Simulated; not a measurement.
Defect migration in TiAl3 (I4/mmm): Al vacancy, neutral cell. Level of theory: PBE, PAW (plane waves to 420 eV).

Settings: 72 host sites, the relaxed PBE lattice, a 2×2×2 k-point mesh shifted by half a step, smearing 0.10 eV, spin-restricted, no image-charge correction. Energies are static. Forms of the defect that were not tried may lie lower.

Barriers: single points on a 3×3×4 k-point mesh shifted by half a step at the bands' geometries.

The step: a nearby Al atom hops onto the vacant site; the atom moves 2.81 Å along (0.00, -0.49, -0.24) of the unit cell; the moving atom starts with neighbours 2 Al at 2.71, 2 Al at 2.73, Al at 2.86, 2 Al at 2.90; 2 Ti at 2.88, Ti at 2.90, Ti at 2.91 Å and ends with 2 Al at 2.82, Al at 2.87, Al at 2.91, 3 Al at 2.92; 2 Ti at 2.72, 2 Ti at 2.73 Å.

Q: Give the migration barrier of this step at the level PBE, PAW.

A: 1.13 eV forward and 0.89 eV backward. At the saddle the moving atom has neighbours 2 Al at 2.49, Al at 2.86, Al at 3.17; 2 Ti at 2.63, Ti at 3.22 Å. The saddle point's order was not checked, and it lies on a symmetry element of the cell, where a band can be held.
